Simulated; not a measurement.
CuCl: pressure series

Take CuCl in the wurtzite structure (space group P6_3mc, No. 186; a = 3.716 Å, c = 6.184 Å) as the base.

Cell and atoms are relaxed at each pressure.

All numbers come from Kohn–Sham DFT with the PBEsol functional, run with PAW and 420 eV plane waves, scalar-relativistic without spin-orbit coupling.

```csv
P (GPa),V (Å³/atom)
-2.00,19.163
-0.99,18.803
0.30,18.404
0.71,18.289
1.50,18.073
3.00,17.698
5.00,17.255
7.51,16.757
10.00,16.270
```

A third-order Birch–Murnaghan fit to these points gives V₀ = 18.50 Å³/atom, B₀ = 63 GPa and B₀′ = 3.4. At pressure 10 GPa the volume is 87.9 % of V₀.

Between the base and pressure 7.5 GPa the gap moves from 0.60 eV to 0.86 eV, a mean slope of 35 meV/GPa.

Load acts through the strain it causes; cell and atoms are relaxed under it. Whether these cells are dynamically stable was not tested. Tetrahedral semiconductors of this kind turn to denser phases somewhere between about 1 and 50 GPa; those were not computed, so compressed cells here can lie past the real transition. No Hubbard U is applied. The final runs are not spin-polarised. This is not the structure that CuCl has at room temperature and ambient pressure.
